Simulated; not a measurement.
Starting structure for OH on the 1x1 (101) surface of tetragonal ZrO2 (a metastable polymorph) (cut with top plane O), one in a 2x1 cell, started at the site 'hollow O-O-O-Zr-Zr over O at depth 1.8 Å'.

```
CELL_PARAMETERS angstrom
      7.24210     0.00000     0.00000
      0.00000     6.40475     0.00000
      0.00000     0.00000    27.00000
ATOMIC_POSITIONS crystal
  O  0.25000 0.49467 0.35904
  O  0.75000 0.49467 0.35904
  O  0.00000 0.06303 0.36570
  O  0.50000 0.06303 0.36570
  Zr 0.00000 0.67594 0.39502
  Zr 0.50000 0.67594 0.39502
  Zr 0.25000 0.20095 0.38846
  Zr 0.75000 0.20095 0.38846
  O  0.25000 0.82368 0.41356
  O  0.75000 0.82368 0.41356
  O  0.00000 0.38992 0.42596
  O  0.50000 0.38992 0.42596
  O  0.25000 0.16448 0.46710
  O  0.75000 0.16448 0.46710
  O  0.00000 0.72735 0.47622
  O  0.50000 0.72735 0.47622
  Zr 0.00000 0.35134 0.50311
  Zr 0.50000 0.35134 0.50311
  Zr 0.25000 0.87009 0.49689
  Zr 0.75000 0.87009 0.49689
  O  0.25000 0.49408 0.52378
  O  0.75000 0.49408 0.52378
  O  0.00000 0.05695 0.53290
  O  0.50000 0.05695 0.53290
  O  0.25000 0.83151 0.57404
  O  0.75000 0.83151 0.57404
  O  0.00000 0.39775 0.58644
  O  0.50000 0.39775 0.58644
  Zr 0.00000 0.02048 0.61154
  Zr 0.50000 0.02048 0.61154
  Zr 0.25000 0.54549 0.60498
  Zr 0.75000 0.54549 0.60498
  O  0.25000 0.15840 0.63430
  O  0.75000 0.15840 0.63430
  O  0.00000 0.72676 0.64096
  O  0.50000 0.72676 0.64096
  O  0.25000 0.85002 0.66985
  H  0.32594 0.85002 0.69947
```

Computed with PBE (plane waves to 420 eV, PAW).

Slab: 38 atoms, 7.6 Å thick at the start under the adsorbate (thin: gaps and levels are the slab's own); k 3x3x1, smearing 0.01 eV, dipole-corrected; 16 atoms held, the rest relaxed; no symmetry held; spin-polarised, no spin-orbit, no U, no dispersion correction. Held atoms (counted from 1): 1, 2, 3, 4, 5, 6, 7, 8, 9, 10, 11, 12, 13, 14, 15, 16.

**Question.** Which atoms move most when this structure relaxes, how far, and what energy is gained?

**Answer.** the energy falls by 2.60 eV; the adsorbate broke or entered a bond of the host. The run ends with a moment of 1.0 μB a cell. At the end it is bonded to Zr. In PBE this state lies 0.03 eV over the lowest of the starts that converged ('over O at depth 1.5 Å'). Moves over a fifth of the largest (Å, atoms counted from 1):

| atom | Δx | Δy | Δz |
|---|---|---|---|
| H38 | 0.66 | -1.99 | 0.07 |
| O37 | 0.47 | -1.67 | 0.34 |
| O36 | 0.50 | 0.22 | 0.22 |

Path of the relaxation:

```
step  E − E_final (eV)  largest force component (eV/Å)
----  ----------------  ------------------------------
1                2.599                           2.887
4                0.963                           0.761
7                0.383                           0.492
10               0.095                           0.241
12               0.022                           0.463
15               0.008                           0.055
20               0.002                           0.227
23               0.000                           0.016
```
